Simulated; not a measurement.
Step 1 of the relaxation of Co on the Zn site in zinc-blende ZnSe, charge 0: positions (Å) and forces (eV/Å). Method: PBE, PAW (plane waves to 420 eV). 2×2×2 shifted k-points, spin-polarised from a moment of 3 μB. The relaxation began from host sites, with small random moves. Other starts of this defect can end lower.

```
64
Lattice="11.4690 0.0000 0.0000 0.0000 0.0000 -11.4690 0.0000 11.4690 0.0000" Properties=species:S:1:pos:R:3:forces:R:3 pbc="T T T"
Co    -0.0037    -0.0091     0.0592    0.0685    0.2677   -0.1991
Zn    -0.0064     2.8692    -2.8613   -0.0275   -0.0608    0.0687
Zn     2.8716     2.8662     0.0078    0.0115    0.0268   -0.0402
Zn     2.8662     0.0035    -2.8755   -0.0707   -0.0229    0.1170
Se     1.4322     4.3036    -1.4252   -0.0114   -0.0544   -0.0354
Se     1.4269     1.4374    -4.2963   -0.0135   -0.0284   -0.0114
Se     4.2968     1.4396    -1.4390    0.0287   -0.0295    0.0288
Se     4.3055     4.2933    -4.2995   -0.0397    0.1001   -0.0068
Zn    -0.0078     5.7317    -0.0036    0.0009    0.0215    0.0302
Zn    -0.0025     8.5939    -2.8709    0.0944    0.1297    0.0808
Zn     2.8681     8.6051    -0.0083   -0.0148   -0.0338    0.0591
Zn     2.8590     5.7380    -2.8662    0.0604   -0.0353    0.0018
Se     1.4273    10.0558    -1.3775   -0.2818    0.1988   -0.1108
Se     1.4404     7.1715    -4.3057   -0.0580    0.0032   -0.0005
Se     4.2976     7.1765    -1.4329    0.0265   -0.0754   -0.0161
Se     4.2956    10.0418    -4.3044    0.0322   -0.0602    0.0325
Zn     0.0026    -0.0085    -5.7358   -0.0080    0.0497    0.0130
Zn    -0.0053     2.8620    -8.5967   -0.0318    0.0915    0.0252
Zn     2.8624     2.8697    -5.7273    0.0143   -0.0200   -0.0184
Zn     2.8717    -0.0049    -8.6079    0.0426    0.0226    0.0741
Se     1.4274     4.2944    -7.1679    0.0272    0.0756    0.0384
Se     1.4557     1.4675    -9.9911   -0.3378   -0.4107   -0.4626
Se     4.3031     1.4298    -7.1603   -0.0454    0.0372   -0.0352
Se     4.3096     4.3002   -10.0376   -0.0080    0.0190    0.0390
Zn    -0.0085     5.7315    -5.7350    0.0285    0.0045    0.0048
Zn     0.0054     8.5962    -8.6063    0.0942   -0.0757    0.1334
Zn     2.8676     8.6080    -5.7410    0.0149   -0.0093    0.0044
Zn     2.8728     5.7281    -8.5987   -0.0569    0.0207   -0.0410
Se     1.4410    10.0405    -7.1680   -0.0385   -0.0563   -0.0074
Se     1.4285     7.1716   -10.0419    0.0776   -0.0921    0.0508
Se     4.3037     7.1621    -7.1621   -0.0200    0.0708   -0.0653
Se     4.2944    10.0293   -10.0339    0.0559    0.0195   -0.0114
Zn     5.7312    -0.0070    -0.0045   -0.0455    0.0481    0.0111
Zn     5.7414     2.8704    -2.8721   -0.0331   -0.0261    0.0312
Zn     8.5958     2.8607    -0.0016    0.0078   -0.0205   -0.0214
Zn     8.6026    -0.0020    -2.8760   -0.1547   -0.0799   -0.0451
Se     7.1600     4.2996    -1.4301    0.0576    0.0239   -0.0219
Se     7.1729     1.4410    -4.2988   -0.0579   -0.0786   -0.0783
Se     9.9883     1.4072    -1.4598    0.6118   -0.0746    0.5444
Se    10.0312     4.2999    -4.2930    0.0240    0.0101   -0.0531
Zn     5.7433     5.7338     0.0018   -0.0863    0.0070   -0.0529
Zn     5.7343     8.5974    -2.8751   -0.0163    0.0275    0.0276
Zn     8.5978     8.6017     0.0081    0.0948    0.0966    0.0018
Zn     8.6010     5.7257    -2.8690   -0.0070    0.0328    0.0670
Se     7.1596    10.0382    -1.4335    0.0668   -0.0561   -0.0110
Se     7.1712     7.1631    -4.2941    0.0004    0.0406   -0.0795
Se    10.0378     7.1756    -1.4380   -0.0687   -0.0480    0.0407
Se    10.0274    10.0394    -4.2995    0.0826   -0.0583   -0.0317
Zn     5.7271    -0.0020    -5.7392    0.0626    0.0506    0.0464
Zn     5.7366     2.8602    -8.5965   -0.0343    0.0014   -0.0108
Zn     8.6091     2.8622    -5.7355   -0.0438    0.0453   -0.0124
Zn     8.5980    -0.0079    -8.5996    0.0456    0.0808   -0.0175
Se     7.1628     4.3006    -7.1754    0.0458   -0.0144    0.0813
Se     7.1593     1.4320   -10.0353    0.0492   -0.0585    0.0092
Se    10.0403     1.4408    -7.1661   -0.0538   -0.0974    0.0049
Se    10.0329     4.2927   -10.0381   -0.0285    0.0313    0.0112
Zn     5.7346     5.7414    -5.7403    0.0172   -0.0636    0.0598
Zn     5.7343     8.5997    -8.6105   -0.0227   -0.0132    0.0303
Zn     8.6047     8.6098    -5.7372   -0.0433   -0.0353    0.0116
Zn     8.5944     5.7358    -8.5967    0.0292   -0.0506   -0.0524
Se     7.1644    10.0389    -7.1755   -0.0042   -0.0605    0.0501
Se     7.1658     7.1628   -10.0423    0.0453    0.0598    0.0649
Se    10.0271     7.1655    -7.1706    0.0482    0.0291    0.0135
Se    10.0849    10.0424   -10.0023   -0.2031    0.1565   -0.3592
```

The cell's energy here lies 0.13 eV above the relaxed end, reached after 4 steps.
